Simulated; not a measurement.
wurtzite GaN, (10-10) cell, strained to SiC -3.0% (held in plane at the lattice of SiC strained by -3 %): strain -6.80 and -6.14 % in plane, +4.54 % along the normal after relaxing.

```xyz
8
Lattice="2.9992 0.0000 0.0000 0.0000 4.9220 0.0000 0.0000 0.0000 5.8270" Properties=species:S:1:pos:R:3 pbc="T T T"
Ga     0.0000    -0.0286    -0.0239
N      0.0000     1.8792    -0.0620
Ga     1.4996     2.4324     0.9951
N      1.4996     4.3402     1.0331
Ga     1.4996    -0.0286     2.8896
N      1.4996     1.8792     2.8515
Ga     0.0000     2.4324     3.9086
N      0.0000     4.3402     3.9466
```

Methods: PBE (plane waves to 420 eV, PAW); PBE with spin-orbit coupling (plane waves to 420 eV, PAW); HSE06 (plane waves to 420 eV, PAW); HSE06 with spin-orbit coupling (plane waves to 420 eV, PAW). Geometries and values that name no level are of the first. Values not marked SOC have no spin–orbit coupling; PBE gaps are too small against experiment. Its k-point mesh 10×6×5, Fermi–Dirac width 0.01 eV. HSE06 ran on meshes of its own (7×4×4, 6×4×3); its edges and gaps are taken over the mesh and over extra points off it, mostly where PBE has its edges.

All levels ran on one geometry.

```tsv
level	mesh	gap (eV)	valence edge over the mean potential (eV)	conduction edge (eV)
PBE	10×6×5	1.90	5.34	7.24
HSE06	7×4×4	?	?	?
PBE+SOC	10×6×5	1.90	5.34	7.24
HSE06+SOC	6×4×3	?	?	?
```

What belongs in the gaps?


- HSE06, gap (eV): 3.20
- HSE06, valence edge over the mean potential (eV): 4.48
- HSE06, conduction edge (eV): 7.69
- HSE06+SOC, gap (eV): 3.20
- HSE06+SOC, valence edge over the mean potential (eV): 4.49
- HSE06+SOC, conduction edge (eV): 7.69
